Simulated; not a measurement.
# A computed series for Be2C: response to strain

Take Be2C (space group Fm-3m, No. 225; a = 4.311 Å) as the base. Axes: x, y, z lie along the cube axes.

Strains are applied to the cell and any free atomic positions relax; under biaxial strain the out-of-plane vector relaxes too.

Computed with PBEsol/PAW, spin-orbit coupling left out.

Notes on the quantities. in-plane stress: mean in-plane stress (compression positive).

```csv
case,gap character,ratio −ε⊥/ε∥,in-plane stress,shortest interatomic distance
base,–,–,–,186.7 pm
"biaxial strain −3.00 %, plane normal [001], relaxed out of plane","indirect, Γ → X",0.08,+20.1 GPa,183.1 pm
"biaxial strain −2.50 %, plane normal [001], relaxed out of plane","indirect, Γ → X",0.08,+16.5 GPa,183.7 pm
"biaxial strain −2.00 %, plane normal [001], relaxed out of plane","indirect, Γ → X",0.07,+12.9 GPa,184.3 pm
"biaxial strain −1.00 %, plane normal [001], relaxed out of plane","indirect, Γ → X",0.07,+6.2 GPa,185.5 pm
"biaxial strain −0.50 %, plane normal [001], relaxed out of plane","indirect, Γ → X",–,+3.1 GPa,186.1 pm
"biaxial strain +0.50 %, plane normal [001], relaxed out of plane","indirect, Γ → M",–,-2.9 GPa,187.3 pm
"biaxial strain +1.50 %, plane normal [001], relaxed out of plane","indirect, Γ → M",0.06,-8.5 GPa,188.5 pm
"biaxial strain +2.50 %, plane normal [001], relaxed out of plane","indirect, Γ → M",0.05,-13.6 GPa,189.7 pm
"biaxial strain +3.00 %, plane normal [001], relaxed out of plane","indirect, Γ → M",0.05,-16.0 GPa,190.3 pm
```

Whether these cells are dynamically stable was not tested. k-point labels follow each cell's own Brillouin zone.
